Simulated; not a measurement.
Defect: interstitial K in rutile TiO2, charge state +1. These are PBE, PAW (plane waves to 420 eV) values and carry that method's errors.

Settings: 72 host sites, the relaxed PBE lattice, one k-point at (0.250, 0.250, 0.250), smearing 0.01 eV, spin-restricted, no image-charge correction. No zero-point or tunnelling terms. The charge state is imposed; whether it is stable for some Fermi level was not computed. Sites that were not tried may lie lower. The start lies 1.12 eV above the lowest site run (PBE).

Barriers: single points on a 2×2×2 k-point mesh shifted by half a step at the bands' geometries.

Relaxed starting cell (atoms counted from 1):

```
CELL_PARAMETERS angstrom
      9.28699     0.00000     0.00000
      0.00000     9.28699     0.00000
      0.00000     0.00000     8.89145
ATOMIC_POSITIONS crystal
  Ti 0.99608 0.03883 0.98857
  Ti 0.01331 0.00402 0.32520
  Ti 0.01591 0.98955 0.66598
  Ti 0.00425 0.46029 0.98759
  Ti 0.98679 0.49513 0.32451
  Ti 0.98454 0.50819 0.66462
  Ti 0.50091 0.00140 0.99238
  Ti 0.49437 0.01565 0.33815
  Ti 0.48628 0.98475 0.65964
  Ti 0.49883 0.49679 0.99336
  Ti 0.50579 0.48471 0.33902
  Ti 0.51482 0.51323 0.66027
  Ti 0.25375 0.24995 0.17099
  Ti 0.23719 0.26494 0.50538
  Ti 0.26420 0.25248 0.82639
  Ti 0.28966 0.75185 0.17864
  Ti 0.24154 0.73384 0.50056
  Ti 0.25242 0.73789 0.84137
  Ti 0.74628 0.24984 0.17086
  Ti 0.76374 0.23349 0.50549
  Ti 0.73555 0.24553 0.82674
  Ti 0.71034 0.74789 0.17715
  Ti 0.75865 0.76544 0.49964
  Ti 0.74885 0.75895 0.84099
  O  0.14934 0.16617 0.99852
  O  0.14833 0.16555 0.33888
  O  0.15880 0.14894 0.66624
  O  0.18305 0.62379 0.98551
  O  0.15465 0.65685 0.32135
  O  0.14809 0.65203 0.66834
  O  0.64995 0.14765 0.00053
  O  0.65155 0.15015 0.33229
  O  0.65080 0.14994 0.66822
  O  0.65199 0.65051 0.99838
  O  0.64371 0.65528 0.34352
  O  0.65656 0.65316 0.65950
  O  0.09906 0.40227 0.16798
  O  0.09653 0.40594 0.50896
  O  0.09418 0.39230 0.82224
  O  0.12607 0.93370 0.18155
  O  0.09844 0.89861 0.49813
  O  0.09213 0.90291 0.84661
  O  0.60186 0.39901 0.16644
  O  0.59896 0.40016 0.49873
  O  0.59968 0.40156 0.83504
  O  0.58301 0.89925 0.16842
  O  0.60040 0.90733 0.50033
  O  0.58555 0.89777 0.82820
  O  0.39811 0.09986 0.16647
  O  0.40102 0.09839 0.49912
  O  0.40049 0.09698 0.83494
  O  0.41649 0.59946 0.16808
  O  0.40017 0.59152 0.50080
  O  0.41457 0.60055 0.82795
  O  0.90073 0.09607 0.16832
  O  0.90319 0.09226 0.50894
  O  0.90591 0.10589 0.82261
  O  0.87405 0.56544 0.18126
  O  0.90150 0.59992 0.49786
  O  0.90748 0.59555 0.84636
  O  0.35011 0.35085 0.00063
  O  0.34813 0.34931 0.33237
  O  0.34962 0.34822 0.66825
  O  0.34767 0.84774 0.99849
  O  0.35674 0.84374 0.34401
  O  0.34367 0.84544 0.65960
  O  0.85080 0.33250 0.99858
  O  0.85209 0.33308 0.33862
  O  0.84114 0.34972 0.66616
  O  0.81630 0.87308 0.98678
  O  0.84601 0.84181 0.32134
  O  0.85209 0.84627 0.66845
  K  0.00069 0.74944 0.08574
```
Cell charge +1.

End state 1 differs by these moves (Å; atoms that move under 0.15 Å are left out):

```csv
atom,element,Δx,Δy,Δz
1,Ti,0.16,-0.32,0.17
2,Ti,-0.16,0.32,0.17
4,Ti,-0.16,0.32,0.18
5,Ti,0.16,-0.32,0.18
14,Ti,0.25,-0.12,0.01
15,Ti,-0.25,0.12,0.01
16,Ti,0.00,0.00,-0.22
20,Ti,-0.26,0.11,0.01
21,Ti,0.26,-0.11,0.01
22,Ti,0.00,0.00,-0.19
28,O,-0.27,0.31,0.23
29,O,0.26,-0.31,0.23
40,O,0.00,0.00,-0.27
47,O,-0.14,-0.09,0.04
48,O,0.14,0.09,0.04
53,O,0.13,0.08,0.04
54,O,-0.14,-0.09,0.04
58,O,0.00,0.00,-0.26
70,O,0.27,-0.29,0.22
71,O,-0.28,0.29,0.22
73,K,0.00,0.00,1.44
```

Question: What is the computed forward and backward barriers to end state 1 (PBE, PAW)?

Answer: forward 0.24 eV, backward 0.24 eV; at the saddle point atom 73 has neighbours 2 O at 2.22, 4 O at 2.36; 2 Ti at 2.74 Å. The check of the saddle point's order was inconclusive, and it lies on a symmetry element of the cell, where a band can be held.
